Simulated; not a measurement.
Starting structure for Br on the 1x1 (10-10) surface of wurtzite ZnO (cut with top plane O + Zn), one in a 2x1 cell, started at the site 'top Zn #2'.

Host crystal: wurtzite ZnO, with a band gap (PBE, scalar-relativistic without spin-orbit coupling).

```xyz
33
Lattice="6.5590 0.0000 0.0000 0.0000 5.2938 0.0000 0.0000 0.0000 28.5000" Properties=species:S:1:pos:R:3 pbc="T T T"
O      1.6397     1.9980     9.5337
O      4.9192     1.9980     9.5337
Zn     1.6397     5.4592     9.8703
Zn     4.9192     5.4592     9.8703
O      0.0000     4.6170    10.4747
O      3.2795     4.6170    10.4747
Zn     0.0000     2.6193    10.3425
Zn     3.2795     2.6193    10.3425
O      0.0000     1.9680    12.3364
O      3.2795     1.9680    12.3364
Zn     0.0000     5.2726    12.4339
Zn     3.2795     5.2726    12.4339
O      1.6397     4.6064    13.3227
O      4.9192     4.6064    13.3227
Zn     1.6397     2.5965    13.2567
Zn     4.9192     2.5965    13.2567
O      1.6397     1.9595    15.1773
O      4.9192     1.9595    15.1773
Zn     1.6397     5.2434    15.2433
Zn     4.9192     5.2434    15.2433
O      0.0000     4.6149    16.1636
O      3.2795     4.6149    16.1636
Zn     0.0000     2.6257    16.0661
Zn     3.2795     2.6257    16.0661
O      0.0000     1.9701    18.0253
O      3.2795     1.9701    18.0253
Zn     0.0000     5.2662    18.1575
Zn     3.2795     5.2662    18.1575
O      1.6397     4.6449    18.9663
O      4.9192     4.6449    18.9663
Zn     1.6397     2.8123    18.6297
Zn     4.9192     2.8123    18.6297
Br     3.2795     5.2662    20.6463
```

Method: PBE (plane waves to 420 eV, PAW).

Set-up: 33 atoms, 9.4 Å thick at the start under the adsorbate (thin: gaps and levels are the slab's own); mesh 3x4x1; 0.01 eV smearing; dipole correction on; 16 atoms held, the rest relaxed; start symmetry kept, larger cells not searched; spin-polarised, no spin-orbit, no U, no dispersion correction. Held atoms (counted from 1): 1, 2, 3, 4, 5, 6, 7, 8, 9, 10, 11, 12, 13, 14, 15, 16.

Task: Which atoms move most when this structure relaxes, how far, and what energy is gained?

Result: the energy falls by 1.80 eV. The run ends with a moment of 0.7 μB a cell, a value that depends on the mesh. At the end it is bonded to 2 Zn. In PBE it is, or lies within 0.03 eV of, the lowest of the starts that converged. Moves over a fifth of the largest (Å, atoms counted from 1):

```
atom    Δx    Δy    Δz
----  ----  ----  ----
Br33  0.00  2.22  0.26
```

Path of the relaxation:

```tsv
step	E − E_final (eV)
1	1.802
3	1.064
5	0.879
7	0.669
9	0.318
11	0.081
13	0.009
15	0.000
```
